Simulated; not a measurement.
A calculation on MgCl2 (R-3m, No. 166) returned lattice constant a 3.634 Å, lattice parameter c 17.770 Å, equilibrium volume per atom 22.58 Å³/atom.

Q: Which level of theory produced these numbers?
(A) PBEsol
(B) HSE06
(C) PBE-D4
(D) r²SCAN+rVV10

A: C, PBE-D4

The others give: r²SCAN+rVV10 3.624 Å, 17.521 Å, 22.14 Å³/atom; HSE06 3.648 Å, 20.095 Å, 25.74 Å³/atom; PBEsol 3.621 Å, 18.976 Å, 23.94 Å³/atom.

Unless a cell is named, each level is at its own relaxed cell (HSE06 25.74, PBE-D4 22.58, PBEsol 23.94, r²SCAN+rVV10 22.14 Å³/atom).

Caveats: the relaxation could not lower the start's symmetry, so the cell can be a saddle point above a distorted one (r²SCAN+rVV10, HSE06, PBEsol, PBE-D4). The program's density-functional and Hartree–Fock values are scalar-relativistic unless marked +SOC, with PAW data made under PBE.
